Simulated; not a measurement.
WS2 (2H layers), cell W32S64, begun in the crystal structure [in the run: it stayed crystalline; mean temperature 508 K (target 520 K)]; MD at a mean temperature of 508 K and a mean pressure of -0.1 GPa, 1.9 ps sampled (in preparation the cell's angles were held), k-points: Γ only, no spin polarisation or spin-orbit coupling.

Prepared at the same level. On the run's last frame a denser k-mesh moved the forces by 0.022 eV/Å rms, the static pressure by -0.42 GPa and the free energy by -19 meV/atom, which is about how far such values are converged. Warnings of the run: stress scf threshold loose, symmetry auto disabled.

**Question.** What is the computed first peak of g(S-S); Kohn-Sham gap at the supercell's Γ point, along the run (PBE + D3(BJ))?

**Answer.** 
The first peak of g(S-S) is 3.16 Å, height 6.0 and the Kohn-Sham gap at the supercell's Γ point, along the run comes out as mean 1.01 eV, spread 0.02, from 0.95 to 1.08 eV.
